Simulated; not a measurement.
Consider KBr in the rock salt structure (space group Fm-3m, No. 225; a = 6.5496 Å). Axes: x, y, z lie along the cube axes.

Level of theory: PBEsol (PAW, without spin-orbit coupling).

Base values:

The band gap comes out as 4.34 eV. The valence-band top at Γ is 0.00, 0.00, 0.00 eV and the shortest interatomic distance is 3.275 Å.

One thing is altered: a free-standing slab of 4 layers (8 atoms, 2 a layer) is cut normal to the z axis, with 15 Å of vacuum and the in-plane cell held at bulk.

Task: Predict the new band gap.

Result: The band gap goes up by 0.06 eV (4.34 eV → 4.40 eV).

Task: Predict the new excess energy per area of both faces.

Result: The excess energy per area of both faces (slab less bulk energy over the cell's area: twice a surface energy) amounts to 0.23 J/m².

Task: What does the calculation give for the valence-band top at Γ after the change?

Result: The valence-band top at Γ (three highest levels, from the VBM) goes from 0.00, 0.00, 0.00 eV to 0.00, 0.00, -0.03 eV.

Task: What does the calculation give for the shortest interatomic distance after the change?

Result: The shortest interatomic distance shrinks by 0.038 Å (3.275 Å → 3.237 Å).

Task: What happens to the change of the spacing d23 from its bulk value of 3.275 Å?

Result: The change of the spacing d23 from its bulk value of 3.275 Å comes out as +0.2 %.

Slab and bulk use different k-meshes, which limits the precision of the excess energy. Gaps are Kohn–Sham eigenvalue differences; semilocal functionals usually give less than the measured gap. No phonon test of stability was made.
